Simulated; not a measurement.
Cubic perovskite PbTiO3 (cubic high-temperature phase) was calculated with BLYP (plane waves, PAW).

Numerical settings: plane-wave cutoff 520 eV, 8×8×8 k mesh, Fermi–Dirac smearing 0.01 eV, no spin polarisation, scalar-relativistic PAW data made under PBE.

Cell (relaxed at this level):

```xyz
5
Lattice="4.0082 0.0000 0.0000 0.0000 4.0082 0.0000 0.0000 0.0000 4.0082" Properties=species:S:1:pos:R:3 pbc="T T T"
Ti     2.0041     2.0041     2.0041
Pb     0.0000     0.0000     0.0000
O      2.0041     0.0000     2.0041
O      0.0000     2.0041     2.0041
O      2.0041     2.0041     0.0000
```

Task: Give the computed Γ–Γ gap, band gap, smallest direct gap on the k points sampled and pressure derivative B′ of the bulk modulus.

Result: 
Γ–Γ gap: 2.54 eV
band gap: 1.74 eV
smallest direct gap on the k points sampled: 1.75 eV
pressure derivative B′ of the bulk modulus: 4.5

Note: the relaxation could not lower the start's symmetry, so the cell can be a saddle point above a distorted one.

Spin–orbit coupling is not included; with these elements it can move the gap by several tenths of an eV or more.
